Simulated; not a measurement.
## BP: response to strain

Base system: BP in the zinc blende structure (space group F-43m, No. 216).

```yaml
crystal:
  lattice:
    - [0.00000, 2.27424, 2.27424]
    - [2.27424, 0.00000, 2.27424]
    - [2.27424, 2.27424, 0.00000]
  atoms:
    - { symbol: P, position: [0.75000, 0.75000, 0.75000] }
    - { symbol: B, position: [0.00000, 0.00000, 0.00000] }
```

Cartesian axes are those of the cell as printed.

Strains are applied to the cell and any free atomic positions relax; under biaxial strain the out-of-plane vector relaxes too; under stress the whole cell relaxes.

The values are results of PBE, scalar-relativistic without spin-orbit coupling, not measurements.

Notes on the quantities. energy relative to the base: free energy F.

| case | smallest direct gap | energy relative to the base | electron mass | space group |
|---|---|---|---|---|
| base | 3.39 eV | 0 meV/atom | 1.3 mₑ along k, 0.23 mₑ across (off the special points) | F-43m (No. 216) |
| biaxial strain −1.00 %, plane normal [001], relaxed out of plane | 3.34 eV | +2.9 meV/atom | 1.3 mₑ along k, 0.23 mₑ across (off the special points) | I-4m2 (No. 119) |
| isotropic strain −3.43 % | 3.57 eV | +69 meV/atom | 1.5 mₑ along k, 0.22 mₑ across (off the special points) | F-43m (No. 216) |
| isotropic strain −2.49 % | 3.52 eV | +36 meV/atom | 1.4 mₑ along k, 0.22 mₑ across (off the special points) | F-43m (No. 216) |
| isotropic strain −1.87 % | 3.48 eV | +20 meV/atom | 1.4 mₑ along k, 0.23 mₑ across (off the special points) | F-43m (No. 216) |
| isotropic strain +2.15 % | 3.31 eV | +23 meV/atom | 1.2 mₑ along k, 0.23 mₑ across (off the special points) | F-43m (No. 216) |
| isotropic strain +4.57 % | 3.23 eV | +98 meV/atom | 1.3 mₑ along k, 0.23 mₑ across (off the special points) | F-43m (No. 216) |
| uniaxial strain ε_xx = −1.91 % | 3.23 eV | +4.6 meV/atom | 1.2 mₑ along k, 0.23 mₑ across (off the special points) | I-4m2 (No. 119) |
| uniaxial strain ε_yy = −0.20 % | 3.38 eV | 0.0 meV/atom | 1.3 mₑ along k, 0.23 mₑ across (off the special points) | I-4m2 (No. 119) |
| uniaxial stress, 5 GPa compression along z | 3.22 eV | +3.0 meV/atom | 1.2 mₑ along k, 0.23 mₑ across (off the special points) | I-4m2 (No. 119) |

Masses are band curvatures over ±0.01 Å⁻¹ around the edge. Along k means along the line from Γ to the band edge. Stability under load was not tested beyond the relaxation. k-point labels follow each cell's own Brillouin zone.
